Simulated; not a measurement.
Start of a relaxation of (SrTiO3)9/(SrZrO3)1 cubic perovskite (001) superlattice on SrZrO3 (SrZrO3 held in this type, which need not be the stable form; untilted and non-polar, as the cell's symmetry holds it, where a distortion can lie lower):

```xyz
50
Lattice="4.1721 0.0000 0.0000 0.0000 4.1721 0.0000 0.0000 0.0000 38.2000" Properties=species:S:1:pos:R:3 pbc="T T T"
Sr     0.0000     0.0000     0.0000
O      2.0860     2.0860     0.0000
Ti     2.0860     2.0860     1.8904
O      2.0860     0.0000     1.8904
O      0.0000     2.0860     1.8904
Sr     0.0000     0.0000     3.7809
O      2.0860     2.0860     3.7809
Ti     2.0860     2.0860     5.6713
O      2.0860     0.0000     5.6713
O      0.0000     2.0860     5.6713
Sr     0.0000     0.0000     7.5618
O      2.0860     2.0860     7.5618
Ti     2.0860     2.0860     9.4522
O      2.0860     0.0000     9.4522
O      0.0000     2.0860     9.4522
Sr     0.0000     0.0000    11.3426
O      2.0860     2.0860    11.3426
Ti     2.0860     2.0860    13.2331
O      2.0860     0.0000    13.2331
O      0.0000     2.0860    13.2331
Sr     0.0000     0.0000    15.1235
O      2.0860     2.0860    15.1235
Ti     2.0860     2.0860    17.0140
O      2.0860     0.0000    17.0140
O      0.0000     2.0860    17.0140
Sr     0.0000     0.0000    18.9044
O      2.0860     2.0860    18.9044
Ti     2.0860     2.0860    20.7948
O      2.0860     0.0000    20.7948
O      0.0000     2.0860    20.7948
Sr     0.0000     0.0000    22.6853
O      2.0860     2.0860    22.6853
Ti     2.0860     2.0860    24.5757
O      2.0860     0.0000    24.5757
O      0.0000     2.0860    24.5757
Sr     0.0000     0.0000    26.4661
O      2.0860     2.0860    26.4661
Ti     2.0860     2.0860    28.3566
O      2.0860     0.0000    28.3566
O      0.0000     2.0860    28.3566
Sr     0.0000     0.0000    30.2470
O      2.0860     2.0860    30.2470
Ti     2.0860     2.0860    32.1375
O      2.0860     0.0000    32.1375
O      0.0000     2.0860    32.1375
Sr     0.0000     0.0000    34.0279
O      2.0860     2.0860    34.0279
Zr     2.0860     2.0860    36.1139
O      2.0860     0.0000    36.1139
O      0.0000     2.0860    36.1139
```

Calculation: PBE (plane waves to 420 eV, PAW). No spin–orbit coupling; the runs are not spin-polarised. Its k-point mesh 6×6×1, Fermi–Dirac width 0.01 eV.

Held fixed: cell quantities a, b, angles; free forces relaxed under 0.02 eV/Å.

What does it relax into, and how much energy is released?

The energy falls by 0.068 eV, and the end has space group P4/mmm, which the start had and the run cannot lower.

```xyz
50
Lattice="4.1721 0.0000 0.0000 0.0000 4.1721 0.0000 0.0000 0.0000 38.5271" Properties=species:S:1:pos:R:3 pbc="T T T"
Sr     0.0000     0.0000     0.0257
O      2.0860     2.0860    -0.0106
Ti     2.0860     2.0860     1.8789
O      2.0860     0.0000     1.8827
O      0.0000     2.0860     1.8827
Sr     0.0000     0.0000     3.8180
O      2.0860     2.0860     3.8008
Ti     2.0860     2.0860     5.7053
O      2.0860     0.0000     5.7073
O      0.0000     2.0860     5.7073
Sr     0.0000     0.0000     7.6231
O      2.0860     2.0860     7.6175
Ti     2.0860     2.0860     9.5247
O      2.0860     0.0000     9.5255
O      0.0000     2.0860     9.5255
Sr     0.0000     0.0000    11.4360
O      2.0860     2.0860    11.4343
Ti     2.0860     2.0860    13.3424
O      2.0860     0.0000    13.3427
O      0.0000     2.0860    13.3427
Sr     0.0000     0.0000    15.2516
O      2.0860     2.0860    15.2512
Ti     2.0860     2.0860    17.1596
O      2.0860     0.0000    17.1596
O      0.0000     2.0860    17.1596
Sr     0.0000     0.0000    19.0677
O      2.0860     2.0860    19.0681
Ti     2.0860     2.0860    20.9769
O      2.0860     0.0000    20.9766
O      0.0000     2.0860    20.9766
Sr     0.0000     0.0000    22.8832
O      2.0860     2.0860    22.8850
Ti     2.0860     2.0860    24.7946
O      2.0860     0.0000    24.7938
O      0.0000     2.0860    24.7938
Sr     0.0000     0.0000    26.6961
O      2.0860     2.0860    26.7018
Ti     2.0860     2.0860    28.6140
O      2.0860     0.0000    28.6119
O      0.0000     2.0860    28.6119
Sr     0.0000     0.0000    30.5013
O      2.0860     2.0860    30.5184
Ti     2.0860     2.0860    32.4404
O      2.0860     0.0000    32.4366
O      0.0000     2.0860    32.4366
Sr     0.0000     0.0000    34.2936
O      2.0860     2.0860    34.3299
Zr     2.0860     2.0860    36.4232
O      2.0860     0.0000    36.4232
O      0.0000     2.0860    36.4232
```
